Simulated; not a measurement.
Take WSe₂ in the 2H-MoS2 type structure (space group P6_3/mmc, No. 194; a = 3.300 Å, c = 13.151 Å; layered, stacked along the Cartesian z axis) as the base.

Structures relaxed with DFT with r2SCAN+rVV10, PAW potentials and a 500 eV plane-wave cutoff, without spin-orbit coupling.

Base:

Simulated powder pattern, Cu Kα1, λ = 1.54056 Å (kinematic, ideal powder, no thermal factors, no anomalous dispersion; the 10 strongest lines at most, above 2 %, up to 2θ = 90°):

```csv
2θ (°),I/Imax (%),hkl
13.45,93,(002)
31.27,36,(100)
34.18,16,(102)
37.54,100,(103)
46.91,50,(105)
55.66,28,(110)
57.54,15,(112)
69.08,17,(203)
75.68,12,(205)
82.82,18,(118)
```

One thing is altered: full substitution W → H; the structure is relaxed again.

### Question
How do the reflections move or split?

### Answer

Simulated powder pattern, Cu Kα1, λ = 1.54056 Å (kinematic, ideal powder, no thermal factors, no anomalous dispersion; the 10 strongest lines at most, above 2 %, up to 2θ = 90°):

| 2θ (°) | I/Imax (%) | hkl |
|---|---|---|
| 30.00 | 38 | (100) |
| 31.42 | 100 | (101) |
| 37.14 | 27 | (004) |
| 41.24 | 40 | (103) |
| 48.46 | 19 | (104) |
| 53.27 | 29 | (110) |
| 56.70 | 23 | (105) |
| 63.16 | 13 | (201) |
| 66.72 | 28 | (114) |
| 87.16 | 11 | (211) |

The indices refer to each structure's own conventional cell; one index is shown for lines that coincide.

No phonon test of stability was made. As relaxed here, HSe2 is a hypothetical phase, not in the database extracts checked. All final runs are without spin polarisation. HSe2 kept the space group P6_3/mmc on relaxing, but its cell changed markedly (a = 3.437 Å, c = 9.674 Å) and its Se atoms paired up at 2.34 Å. Each H sits 2.30 Å from six Se, much farther than in a normal H–Se bond, so the pattern is that of a symmetric model structure, which may well distort once the symmetry is broken.
